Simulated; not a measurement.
# Rock-salt InAs (high-pressure phase, relaxed at zero pressure): properties by level of theory

```
level (code)     lattice parameter a (Å)  enthalpy of formation (eV/atom)
---------------  -----------------------  -------------------------------
LDA                       5.601                           -0.069
PBE-D4                    5.671                           -0.053
rVV10                     5.817                           -0.026
```

Caveats: the relaxation could not lower the start's symmetry, so the cell can be a saddle point above a distorted one (PBE-D4). The program's density-functional and Hartree–Fock values are scalar-relativistic unless marked +SOC, with PAW data made under PBE.

The computed numbers hold no vibrational or temperature effects.

Rock salt is a high-pressure phase of InAs; at ambient pressure the stable phase is zinc blende. At zero pressure the rock-salt cell can be a saddle point held by its symmetry.

The program is a first-principles code.
